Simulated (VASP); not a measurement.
## MgSe: stress against strain

MgSe (rock salt, Fm-3m, 20.209 Å³/atom and stress up to 0.01 GPa in the relaxed cell, cube axes along x, y and z) under a strain ε along a cube axis (axis z), the other axes held. PBEsol in VASP (plane waves, PAW), 480 eV, 10×10×10 Γ-centred mesh, Gaussian smearing 0.05 eV; ions are relaxed, or left where forces stay under 0.02 eV/Å, within the symmetry of each cell. Stress is positive for a compressed cell.

Here s stands for strain and y for stress zz.

| strain (%) | stress zz (GPa) |
|---|---|
| -3.00 | ? |
| -1.50 | 2.11 |
| -1.00 | 1.37 |
| -0.50 | 0.67 |
| 0.00 | 0.01 |
| 0.50 | -0.61 |
| 1.00 | -1.19 |
| 1.50 | -1.74 |

Question: Using a straight line, estimate the missing y at s = -3.00 from the other rows, showing the fit.

Answer: Means: s 0, y 0.089. About the means, the sum of products is -8.9750 and the sum of squares of s is 7.0000; the slope is their ratio. Least squares gives y = 0.089 - 1.2821·s. Residuals (row less fit): 0.098, -0.001, -0.060, -0.079, -0.058, 0.003, 0.094; standard error 0.080 (degrees of freedom: 5). The slope gives the elastic constant C11 = 128 ± 3 GPa (± standard error of the fit, which holds the terms cut off). At the withheld row, y = 0.089 - 1.2821 × (-3.0) = 3.935 GPa. The calculation gives 4.60 GPa, 0.665 GPa above the prediction (10.5 % of the range of y in the table). The row lies outside the fitted rows, so this is an extrapolation. From the scatter of the fitted rows alone, a prediction at this place has a standard error of 0.124 GPa, so the miss is 5.4 times that.

A polynomial of degree 2 through the 12 other runs of the series gives 4.55 there, so most of the miss is curvature that the fit leaves out. Rows are the converged runs of the series near zero and its far end, less any whose ions stayed unrelaxed beside relaxed ones; series whose fitted rows scatter by over a few per cent of the range, as at a crossing or softening among them, aren't shown in this form. Most that stay on the fit to the last digits aren't either.
